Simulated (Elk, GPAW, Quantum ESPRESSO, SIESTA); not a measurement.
**KTaO3 (Pm-3m, 5 atoms in the cell) computed with different codes at matched settings**

Self-consistent single point.

```xyz
5
Lattice="4.0768 0.0000 0.0000 0.0000 4.0768 0.0000 0.0000 0.0000 4.0768" Properties=species:S:1:pos:R:3 pbc="T T T"
K      2.0384     2.0384     2.0384
Ta     0.0000     0.0000     0.0000
O      0.0000     2.0384     0.0000
O      2.0384     0.0000     0.0000
O      0.0000     0.0000     2.0384
```

Shared settings, as Quantum ESPRESSO writes them: occupations = fixed; K_POINTS = automatic 6 6 6 0 0 0. Potentials and cutoffs stand in the table.

```
code                                                                                                                                  model  gap on the mesh (eV)       cutoff
----------------  -------------------------------------------------------------------------------------------------------------------------  --------------------  -----------
GPAW                                                                                         PBE+U, GPAW PAW datasets PBE (gpaw-data 1.0.1)                 2.780       950 eV
Quantum ESPRESSO                                                          PBE+U, PseudoDojo standard norm-conserving (PBE) pseudopotentials                 2.572        85 Ry
SIESTA            GGA PBE+U, numerical atomic orbitals TZP, PseudoDojo PBE standard norm-conserving potentials (rewritten from UPF to PSML)                 2.349  grid 350 Ry
Elk                                                          PBE+U, all-electron FP-LAPW, Elk's shipped species files, default APW+lo basis                 2.546     rgkmax 7
```

Hubbard term: U Ta-5d 4 eV in every program (on ortho-atomic projectors in Quantum ESPRESSO only).

Gaps are read on the mesh.

On GPAW's run: spin-orbit coupling is off. Spin polarisation is off. The U value is a test value, and it acts on a Ta 5d shell that is formally empty.

The spread over the programs that give each value: gap on the mesh within 0.431 eV.

SIESTA uses small atom-centred bases, whose incompleteness enters pressures, forces and empty levels differently from a plane-wave cutoff. Elk treats all electrons, but the usual bases taken here (sphere radii, linearisation, local orbitals, empty states) were not tested for convergence, so the values are no reference for the others. The same U acts on different projectors in each program, which moves gaps, moments and pressures. In the gap, SIESTA (by 0.327) and Elk (by 0.130) lie more than 0.12 eV from the median of the plane-wave programs.

The starting cell comes from a database of computed structures (which also holds hypothetical and non-ambient phases and stackings), without a prior relaxation at this level. Its lattice was rescaled by a random factor within 2.5 % of one.

Left out of this page: unnamed code (on a method kept out of this collection).
